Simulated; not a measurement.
The starting structures come from a database of crystals and need not be the phases stable at ambient conditions.

# Evanescent states of Cd(InSe2)2 (I-42m, not sure to be the ambient phase, 7 atoms a cell, 29.2 Å³ an atom) along the normal of (101)

The numbers are results of PBEsol (plane waves, PAW), not measurements.

The gap is the functional's own, uncorrected, and κ follows it; spin-orbit coupling is left out.

Energies count from the valence-band top; κ is the least over a 6×6 mesh across the current.

```tsv
E (eV)	κ (1/Å)	where
0.03	0.030	Γ
0.09	0.048	Γ
0.15	0.057	Γ
0.21	___	Γ
0.27	___	Γ
0.33	___	Γ
0.39	___	Γ
0.45	___	Γ
0.51	___	Γ
0.57	0.055	Γ
0.63	0.045	Γ
0.69	0.028	Γ
```

Complete the blanks.


- 0.21, κ (1/Å): 0.063
- 0.27, κ (1/Å): 0.067
- 0.33, κ (1/Å): 0.068
- 0.39, κ (1/Å): 0.068
- 0.45, κ (1/Å): 0.066
- 0.51, κ (1/Å): 0.062
